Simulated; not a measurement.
Consider a (110) superlattice of 7 layers of GaAs and 7 of ZnSe (both in the zinc blende type), in-plane lattice that of GaAs strained by +3 %; the cell holds Ga7As7Zn7Se7; the substrate's cell, relaxed on its own mesh, departs from cubic by 0.1 %.

Levels used, each named beside its values: PBE (plane waves to 420 eV, PAW); r2SCAN (plane waves to 500 eV, PAW). Geometries and values that name no level are of the first. No spin–orbit coupling; PBE gaps are too small against experiment. Its k-point mesh 8×5×1, Fermi–Dirac width 0.01 eV.

### Question
Predict its period and gap.

### Answer
| Quantity | Result |
|---|---|
| period | 27.98 Å |
| in-plane lattice vector | 4.186 Å |
| strain of bulk GaAs held on this lattice, in plane and along the normal | +3.03 and +2.93 %, then -1.24 % |
| strain of bulk ZnSe held on this lattice, in plane and along the normal | +3.27 and +3.16 %, then -1.97 % |
| PBE gap of the superlattice over the mesh and listed points off it | 0.14 eV |
| r2SCAN gap of the superlattice over the mesh and listed points off it | 0.59 eV |
